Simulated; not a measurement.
Input for TiN(111), Ti-ended-slab alone, frozen as in the stack:

Input:
```yaml
crystal:
  lattice:
    - [2.958357679, 0.0, 0.0]
    - [-1.47917884, 2.562012904, 0.0]
    - [0.0, 0.0, 34.609]
  atoms:
    - { symbol: Ti, position: [0.333333333, 0.666666667, 0.263027703] }
    - { symbol: N, position: [0.666666667, 0.333333333, 0.295424346] }
    - { symbol: Ti, position: [0.0, 0.0, 0.330519811] }
    - { symbol: N, position: [0.333333333, 0.666666667, 0.366678833] }
    - { symbol: Ti, position: [0.666666667, 0.333333333, 0.402869098] }
    - { symbol: N, position: [0.0, 0.0, 0.437556517] }
    - { symbol: Ti, position: [0.333333333, 0.666666667, 0.470254531] }
  symmetry: { detect: true }
basis:
  ecutwfc: 420
  ecutrho_ratio: 4
  xc_grid: 2
kpoints:
  mp_grid: { grid: [18, 18, 1] }
hamiltonian:
  xc: pbe
  dispersion: d3bj
  pseudopotentials: { kind: paw }
scf:
  n_extra_bands: 17
  occupations: { method: fermi_dirac, width: 0.05 }
output:
  forces: true
  eigenvalues: true
efield:
  axis: 3
  dipole_correction: true
```

Computed with PBE+D3(BJ) (plane waves to 420 eV, PAW). Scalar-relativistic, without spin–orbit coupling; the runs are not spin-polarised. Its k-point mesh 18×18×1, Fermi–Dirac width 0.05 eV. A dipole correction is on.

**Question.** What does the end of the output print (band table and long remarks left out, numbers rounded to eight decimals)?

**Answer.** 
```
SCF converged after 10 iterations
Free energy (F): -11162.116697 eV
Harris-Foulkes:  -11162.116696 eV  (|F-HF|=1.42e-7)
Internal energy: -11162.068473 eV  (E = F + TS)
E sigma→0 (E₀):  -11162.092585 eV
Entropy (-TS):   -0.048223 eV (-6.889 meV/atom)
Fermi energy:    1.311688 eV
Dipole field:    D = 0.000070 V/Å  (p = 0.000101 e·Å, saw-weighted, corrected)
Work function:   Φ+ = 4.6619 eV   Φ− = 4.6644 eV
Levels:          The Fermi level and band energies are counted from a zero that moves with the ramp; work functions are not
--- Per-component energies (eV) ---
  E_band       = -1375.300343
  E_kinetic    = 1496.006446
  E_local      = -153892.755919  (includes V_loc(G=0)·N_el)
  E_nonlocal   = 163.989003
  E_hartree    = 76161.092206
  E_xc         = -576.363418
  E_vxc        = -725.643833  (∫ρ·V_xc dr)
  E_paw        = -4571.224681  (= ΣΔE_a)
  E_vpaw       = -739.118139  (= ΣTr[D̂ρ^β])
  E_aug_tail   = 0.000668  (compensation charges beyond the density's cutoff)
  E_efield     = 0.000000  (sawtooth field / dipole correction)
  E_vefield    = 0.000000  (∫n·V_field dr)
  E_ewald      = 70059.941888
  E_disp       = -2.754666  (pairwise vdW)
  E_smearing   = -0.048223  (= −TS)
  E_closure    = 0.000000  (closes the sum)
  Σ components = -11162.116697   (vs F -11162.116697, Δ=0.00e0)
--- Forces (eV/Å), atoms counted from 1 ---
  atom   1  Ti    0.00000000     0.00000000    -0.01286541
  atom   2  N      0.00000000    0.00000000     0.01701113
  atom   3  Ti     0.00000000    0.00000000    -0.01694893
  atom   4  N      0.00000000    0.00000000    -0.01708674
  atom   5  Ti    0.00000000     0.00000000    -0.09104644
  atom   6  N     0.00000000     0.00000000     0.14990600
  atom   7  Ti     0.00000000    0.00000000    -0.02887315
  max |Σ_I F_I| component: 9.65e-5 eV/Å
```

Cost: around 70 core-seconds (rough).
